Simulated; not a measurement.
We look at the surface energy of the Li(110) slab, the mean of its two faces. Reaction: 16 Li (bcc) → cell A.

Cell A: a slab of Li (bcc, Im-3m) cut along (110), 16 atoms, oblique cell of 3.44 × 2.98 Å (8.4 Å²), symmetry Cmme, 36.3 Å thick under 16 Å of vacuum, in-plane vectors held at the crystal's; planes from bottom to top: Li × 16; all atoms within 0.5 Å of the crystal's sites, so no reconstruction; spin state with PBE: run without spin, k-point mesh 16×19×1.
```
Li
1.0
    3.43758     0.00000     0.00000
    1.71879     2.43074     0.00000
    0.00000     0.00000    52.46109
Li
16
Direct
  0.50000   0.00000   0.15402
  0.00000   0.00000   0.19835
  0.50000   0.00000   0.24466
  0.00000   0.00000   0.29126
  0.50000   0.00000   0.33775
  0.00000   0.00000   0.38415
  0.50000   0.00000   0.43051
  0.00000   0.00000   0.47684
  0.50000   0.00000   0.52316
  0.00000   0.00000   0.56949
  0.50000   0.00000   0.61585
  0.00000   0.00000   0.66225
  0.50000   0.00000   0.70874
  0.00000   0.00000   0.75534
  0.50000   0.00000   0.80165
  0.00000   0.00000   0.84598
```

Reference: Li (bcc, Im-3m), 1 atom in the cell, a perfect crystal on lattice vectors that match the other cells', k-point mesh 16×19×19 on the run's own vectors.

Plane-wave PAW calculations with the program, its default PAW set, cutoff 420 eV. The structures are at rest with PBE, within the held lattices. Neutral cells; Fermi-Dirac smearing of at most 0.10 eV in the solids, energies taken to zero width. A dispersion term (D3(BJ), or D4 for r2SCAN) was computed beside these levels and is taken off wherever the name lacks it. Static lattices, no vibrational contributions. No structure search was made; lower ones may exist. Values are for these cell sizes.

Predict the value from PBE.

0.49 J/m², for 16 Li (bcc) → cell A.
